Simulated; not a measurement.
By PBEsol, the system below comes out a metal.

Data:

```xyz
1
Lattice="2.4573 0.0000 0.0000 0.0000 2.4573 0.0000 1.2287 -1.2287 1.7376" Properties=species:S:1:pos:R:3 pbc="T T T"
Ni     0.0000     0.0000     0.0000
```

Space group of this cell: Fm-3m, fcc (Cu type). The cell is taken as given; by PBEsol its mean pressure is -2.3 GPa.

Signs of the converged moments (0: under 0.4 μB), in the order of the atoms: +.

All values below come from PBEsol (plane waves, PAW).

The current runs along the normal of the first two printed vectors; no spin-orbit coupling. Scaled by the factor s: all lengths (ions clamped). The meshes follow the cell: 34×34×34 and 38×38 across at s = 0.98, 32×32×32 and 38×38 across at s = 1.00, 32×32×32 and 36×36 across at s = 1.02.

```tsv
s	mean pressure (GPa)	ballistic conductance per area (both spins) (× 10¹⁵ S/m²)
0.98	13.1	2.02
1.00	-2.3	1.91
1.02	-13.6	?
```

### Question
Take the slope of the ballistic conductance per area (both spins) against ln s from the two given rows, extrapolate to s = 1.02, and say what the run there gives.

### Answer
Slope = (2.02 − 1.91) / ln 0.98 = -5.44 × 10¹⁵ S/m². The line gives 1.91 + (-5.44) × ln 1.02 = 1.80 × 10¹⁵ S/m². The run gives 1.84 × 10¹⁵ S/m², 0.04 × 10¹⁵ S/m² over the line, 35 % of the predicted step.
